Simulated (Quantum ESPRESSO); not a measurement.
Output of a Quantum ESPRESSO run (abridged):

```
     G-vector sticks info
     --------------------
     sticks:   dense  smooth     PW     G-vecs:    dense   smooth      PW
     Sum        1525    1205    359                37253    26521    4329

     bravais-lattice index     =            5
     lattice parameter (alat)  =      10.8740  a.u.
     unit-cell volume          =     776.8003 (a.u.)^3
     number of atoms/cell      =            8
     number of atomic types    =            2
     number of electrons       =        68.00
     number of Kohn-Sham states=           41
     kinetic-energy cutoff     =      40.0000  Ry
     charge density cutoff     =     200.0000  Ry
     scf convergence threshold =      1.0E-11
     mixing beta               =       0.7000
     number of iterations used =            8  plain     mixing
     Exchange-correlation=  SLA  PZ   NOGX NOGC
                           (   1   1   0   0   0   0   0)

     crystal axes: (cart. coord. in units of alat)
               a(1) = (   0.452209  -0.261083   0.852844 )
               a(2) = (   0.000000   0.522166   0.852844 )
               a(3) = (  -0.452209  -0.261083   0.852844 )

     reciprocal axes: (cart. coord. in units 2 pi/alat)
               b(1) = (  1.105683 -0.638367  0.390849 )
               b(2) = (  0.000000  1.276733  0.390849 )
               b(3) = ( -1.105683 -0.638367  0.390849 )

     ./in_lda_v1.4.uspp.F.UPF
     Pseudo is Ultrasoft + core correction, Zval = 13.0
     Using radial grid of  889 points,  6 beta functions with:
     Q(r) pseudized with  6 coefficients,  rinner =    1.400   1.400   1.400
                                                       1.400   1.400

     ./f_lda_v1.4.uspp.F.UPF
     Pseudo is Ultrasoft, Zval =  7.0
     Using radial grid of  799 points,  4 beta functions with:
     Q(r) pseudized with  8 coefficients,  rinner =    0.950   0.950   0.950

     atomic species   valence    mass     pseudopotential
   [... lines left out ...]
         1        In     tau(   1) = (  0.5000000  0.5000000  0.5000000  )
         2        In     tau(   2) = (  0.0000000  0.0000000  0.0000000  )
         3        F      tau(   3) = (  0.3957100  0.7500000  0.1042900  )
         4        F      tau(   4) = (  0.6042900  0.2500000  0.8957100  )
         5        F      tau(   5) = (  0.1042900  0.3957100  0.7500000  )
         6        F      tau(   6) = (  0.8957100  0.6042900  0.2500000  )
         7        F      tau(   7) = (  0.7500000  0.1042900  0.3957100  )
         8        F      tau(   8) = (  0.2500000  0.8957100  0.6042900  )

     number of k points=    19  Fermi-Dirac smearing, width (Ry)=  0.0037
                       cart. coord. in units 2pi/alat
        k(    1) = (   0.0000000   0.0000000   0.0000000), wk =   0.0160000
        k(    2) = (  -0.2211367  -0.1276733   0.0781698), wk =   0.0960000
        k(    3) = (  -0.4422733  -0.2553466   0.1563397), wk =   0.0960000
   [... 16 lines left out ...]

     Dense  grid:    37253 G-vectors     FFT dimensions: (  50,  50,  50)

     Smooth grid:    26521 G-vectors     FFT dimensions: (  48,  48,  48)

     Initial potential from superposition of free atoms

     starting charge      65.0000, renormalised to      68.0000
     Self-consistent Calculation

     iteration #  1     ecut=    40.00 Ry     beta= 0.70
     Davidson diagonalization with overlap

---- Real-time Memory Report at c_bands before calling an iterative solver
           163 MiB given to the printing process from OS
            75 MiB allocation reported by mallinfo(arena+hblkhd)
------------------
     ethr =  1.00E-02,  avg # of iterations =  3.7

     total energy              =    -557.69617510 Ry
     estimated scf accuracy    <       1.01965348 Ry

     iteration #  2     ecut=    40.00 Ry     beta= 0.70
     Davidson diagonalization with overlap

---- Real-time Memory Report at c_bands before calling an iterative solver
           235 MiB given to the printing process from OS
           108 MiB allocation reported by mallinfo(arena+hblkhd)
------------------
     ethr =  1.50E-03,  avg # of iterations =  2.0

     total energy              =    -558.02027492 Ry
     estimated scf accuracy    <       0.20952790 Ry

     iteration #  3     ecut=    40.00 Ry     beta= 0.70
   [... lines left out ...]
------------------
     ethr =  3.08E-04,  avg # of iterations =  2.4

     total energy              =    -558.06546793 Ry
     estimated scf accuracy    <       0.01254844 Ry

   [... 4 blocks of this kind left out ...]

     iteration #  8     ecut=    40.00 Ry     beta= 0.70
     Davidson diagonalization with overlap

---- Real-time Memory Report at c_bands before calling an iterative solver
           243 MiB given to the printing process from OS
           113 MiB allocation reported by mallinfo(arena+hblkhd)
------------------
     ethr =  2.58E-11,  avg # of iterations =  4.2

     total energy              =    -558.06958433 Ry
     estimated scf accuracy    <          2.1E-10 Ry

     iteration #  9     ecut=    40.00 Ry     beta= 0.70
     Davidson diagonalization with overlap

---- Real-time Memory Report at c_bands before calling an iterative solver
           244 MiB given to the printing process from OS
           114 MiB allocation reported by mallinfo(arena+hblkhd)
------------------
     ethr =  3.07E-13,  avg # of iterations =  2.6
     End of self-consistent calculation

          k = 0.0000 0.0000 0.0000 (  3313 PWs)   bands (ev):

   -18.7897 -18.3092 -18.3092 -18.2026 -18.1012 -18.1012  -9.7003  -9.7003
    -9.2148  -9.2148  -9.1891  -9.0407  -9.0359  -9.0359  -8.4868  -8.4868
    -3.9827  -1.9166  -1.9166  -1.5728  -0.1976  -0.0786  -0.0597   0.0757
     0.0757   0.5837   0.5837   0.8787   1.0002   1.0002   1.0331   1.0331
     1.1719   1.1719   5.1821  10.6293  11.5702  12.6757  12.6757  13.6760
    14.5692

     occupation numbers
     1.0000   1.0000   1.0000   1.0000   1.0000   1.0000   1.0000   1.0000
     1.0000   1.0000   1.0000   1.0000   1.0000   1.0000   1.0000   1.0000
     1.0000   1.0000   1.0000   1.0000   1.0000   1.0000   1.0000   1.0000
     1.0000   1.0000   1.0000   1.0000   1.0000   1.0000   1.0000   1.0000
     1.0000   1.0000   0.0000   0.0000   0.0000   0.0000   0.0000   0.0000
     0.0000

          k =-0.2211-0.1277 0.0782 (  3300 PWs)   bands (ev):

   -18.7246 -18.3030 -18.2968 -18.2137 -18.1574 -18.1289  -9.6009  -9.5990
    -9.1979  -9.1961  -9.1725  -9.0533  -9.0516  -9.0507  -8.6286  -8.6230
    -3.8466  -2.1942  -1.6512  -1.4631  -0.2896  -0.1138   0.1256   0.1621
     0.2888   0.3081   0.6092   0.7869   0.8878   0.9194   0.9700   0.9811
     1.0848   1.1503   5.7713   9.9083  12.0031  12.2251  12.8058  13.6657
    14.1295

     occupation numbers
     1.0000   1.0000   1.0000   1.0000   1.0000   1.0000   1.0000   1.0000
     1.0000   1.0000   1.0000   1.0000   1.0000   1.0000   1.0000   1.0000
     1.0000   1.0000   1.0000   1.0000   1.0000   1.0000   1.0000   1.0000
     1.0000   1.0000   1.0000   1.0000   1.0000   1.0000   1.0000   1.0000
     1.0000   1.0000   0.0000   0.0000   0.0000   0.0000   0.0000   0.0000
     0.0000

   [... 17 blocks of this kind left out ...]

     the Fermi energy is     2.4725 ev

!    total energy              =    -558.06958433 Ry
     estimated scf accuracy    <          6.9E-13 Ry
     smearing contrib. (-TS)   =      -0.00000000 Ry
     internal energy E=F+TS    =    -558.06958433 Ry

     The total energy is F=E-TS. E is the sum of the following terms:
     one-electron contribution =    -262.99938238 Ry
     hartree contribution      =     176.40596502 Ry
     xc contribution           =    -129.48703129 Ry
     ewald contribution        =    -341.98913568 Ry

     convergence has been achieved in   9 iterations

     Forces acting on atoms (cartesian axes, Ry/au):

     atom    1 type  1   force =    -0.00000000   -0.00000000    0.00000000
     atom    2 type  1   force =    -0.00000000    0.00000000    0.00000000
     atom    3 type  2   force =    -0.00998849    0.00000000    0.00000000
     atom    4 type  2   force =     0.00998849    0.00000000    0.00000000
     atom    5 type  2   force =     0.00499424   -0.00865028   -0.00000000
     atom    6 type  2   force =    -0.00499424    0.00865028    0.00000000
     atom    7 type  2   force =     0.00499424    0.00865028    0.00000000
     atom    8 type  2   force =    -0.00499424   -0.00865028   -0.00000000

     Total force =     0.024467     Total SCF correction =     0.000001

          total   stress  (Ry/bohr**3)                   (kbar)     P=      -59.18
  -0.00039288   0.00000000  -0.00000000          -57.79        0.00       -0.00
  -0.00000000  -0.00039288  -0.00000000           -0.00      -57.79       -0.00
   0.00000000  -0.00000000  -0.00042106            0.00       -0.00      -61.94

   JOB DONE.
```

Task: What input produced this log?

Result: Other spellings and defaults could give the same log, and not every line can be read from it. The input that was run (DFT, LDA (PZ), plane waves, GBRV 1.5 ultrasoft (LDA) pseudopotentials):

```fortran
&CONTROL
   calculation = 'scf'
   prefix = 'InF3'
   outdir = './tmp'
   pseudo_dir = './'
   verbosity = 'high'
   tprnfor = .true.
   tstress = .true.
/
&SYSTEM
   ibrav = 5
   celldm(1) = 10.8740234299
   celldm(4) = 0.591013990539
   nat = 8
   ntyp = 2
   ecutwfc = 40
   ecutrho = 200
   occupations = 'smearing'
   smearing = 'fd'
   degauss = 0.0036749
/
&ELECTRONS
   conv_thr = 1.0e-11
   mixing_beta = 0.7
/
ATOMIC_SPECIES
In   114.8180  in_lda_v1.4.uspp.F.UPF
F     18.9984  f_lda_v1.4.uspp.F.UPF
ATOMIC_POSITIONS {crystal}
In    0.5000000000    0.5000000000    0.5000000000
In    0.0000000000    0.0000000000    0.0000000000
F     0.3957100000    0.7500000000    0.1042900000
F     0.6042900000    0.2500000000    0.8957100000
F     0.1042900000    0.3957100000    0.7500000000
F     0.8957100000    0.6042900000    0.2500000000
F     0.7500000000    0.1042900000    0.3957100000
F     0.2500000000    0.8957100000    0.6042900000
K_POINTS {automatic}
5 5 5  0 0 0
```

The starting cell comes from a database of computed structures (which also holds hypothetical and non-ambient phases and stackings), without a prior relaxation at this level. With a pressure of about -6 GPa the cell is away from its equilibrium volume at this level.
